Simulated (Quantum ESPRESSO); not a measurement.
Worked example: self-consistent single point of a (001) slab of NbC (cut from a parent of space group no. 225; 8 atoms in the cell) in Quantum ESPRESSO.

Level of theory: PBE, PSlibrary ultrasoft (PBE, semicore) pseudopotentials (plane waves; Quantum ESPRESSO 7.5).

```yaml
crystal:
  lattice:
    - [3.23615, 0.00000, 0.00000]
    - [0.00000, 3.23615, 0.00000]
    - [0.00000, 0.00000, 18.76210]
  atoms:
    - { symbol: C, position: [0.50000, 0.50000, 0.43993] }
    - { symbol: C, position: [0.00000, 0.00000, 0.31979] }
    - { symbol: C, position: [0.50000, 0.50000, 0.68021] }
    - { symbol: C, position: [0.00000, 0.00000, 0.56007] }
    - { symbol: Nb, position: [0.00000, 0.00000, 0.43993] }
    - { symbol: Nb, position: [0.50000, 0.50000, 0.31979] }
    - { symbol: Nb, position: [0.00000, 0.00000, 0.68021] }
    - { symbol: Nb, position: [0.50000, 0.50000, 0.56007] }
```

Reference input (self-consistent single point, DFT, PBE, plane waves, GBRV 1.5 ultrasoft (PBE) pseudopotentials): ecutwfc = 40 Ry; ecutrho = 320 Ry; occupations = smearing; smearing = cold; degauss = 0.0036749 Ry; potentials = {C: c_pbe_v1.2.uspp.F.UPF, Nb: nb_pbe_v1.uspp.F.UPF}; K_POINTS = automatic 8 8 1 0 0 0; conv_thr = 1e-10 Ry; mixing_beta = 0.4. This run's input differs from it in these lines:

```diff
@@ -14,4 +14,4 @@
  ntyp = 2
- ecutwfc = 40
- ecutrho = 320
+ ecutwfc = 55
+ ecutrho = 440
  occupations = 'smearing'
@@ -25,4 +25,4 @@
 ATOMIC_SPECIES
-C     12.0110  c_pbe_v1.2.uspp.F.UPF
-Nb    92.9064  nb_pbe_v1.uspp.F.UPF
+C     12.0110  C.pbe-n-rrkjus_psl.1.0.0.UPF
+Nb    92.9064  Nb.pbe-spn-rrkjus_psl.1.0.0.UPF
 ATOMIC_POSITIONS {crystal}
```

Output (repeated stretches shortened):

```
     Self-consistent Calculation

     iteration #  1     ecut=    55.00 Ry     beta= 0.40

     negative rho (up, down):  2.054E-04 0.000E+00

     total energy              =    -520.71194072 Ry
     estimated scf accuracy    <       3.48021227 Ry

     iteration #  2     ecut=    55.00 Ry     beta= 0.40

     negative rho (up, down):  1.587E-04 0.000E+00

     total energy              =    -518.70529044 Ry
     estimated scf accuracy    <      31.40947458 Ry

     iteration #  3     ecut=    55.00 Ry     beta= 0.40

     negative rho (up, down):  1.328E-04 0.000E+00

     total energy              =    -521.38214045 Ry
     estimated scf accuracy    <      10.62278336 Ry

   [... 16 blocks of this kind left out ...]

     iteration # 20     ecut=    55.00 Ry     beta= 0.40

     negative rho (up, down):  2.554E-04 0.000E+00

     total energy              =    -521.95897677 Ry
     estimated scf accuracy    <          1.0E-10 Ry

     iteration # 21     ecut=    55.00 Ry     beta= 0.40

     negative rho (up, down):  2.554E-04 0.000E+00
     End of self-consistent calculation

     the Fermi energy is     6.8307 ev

!    total energy              =    -521.95897677 Ry
     estimated scf accuracy    <          9.2E-11 Ry
     smearing contrib. (-TS)   =       0.00004140 Ry
     internal energy E=F+TS    =    -521.95901818 Ry

     convergence has been achieved in  21 iterations

     negative rho (up, down):  2.554E-04 0.000E+00

     Forces acting on atoms (cartesian axes, Ry/au):

     atom    1 type  1   force =     0.00000000    0.00000000   -0.04706696
     atom    2 type  1   force =     0.00000000    0.00000000   -0.03547706
     atom    3 type  1   force =     0.00000000    0.00000000    0.03547706
     atom    4 type  1   force =     0.00000000    0.00000000    0.04706696
     atom    5 type  2   force =     0.00000000    0.00000000   -0.00001869
   [... lines left out ...]
     Total force =     0.168051     Total SCF correction =     0.000054
   [... lines left out ...]

     negative rho (up, down):  2.554E-04 0.000E+00
          total   stress  (Ry/bohr**3)                   (kbar)     P=     -104.22
  -0.00079560   0.00000000   0.00000000         -117.04        0.00        0.00
   0.00000000  -0.00079560   0.00000000            0.00     -117.04        0.00
   0.00000000   0.00000000  -0.00053428            0.00        0.00      -78.60

   JOB DONE.
```

The run converged in 21 iterations. Against the reference run the largest force goes from 2.680 to 2.653 eV/Å.

The starting cell comes from a database of computed structures (which also holds hypothetical and non-ambient phases and stackings), without a prior relaxation at this level. The slab is cut from that crystal, and its faces are unrelaxed. Its lattice was rescaled in the plane by a random factor within 2.5 % of one. Spin polarisation is off. Forces in this geometry exceed 1 eV/Å.

Cost on one core of a shared machine: roughly 2 min.
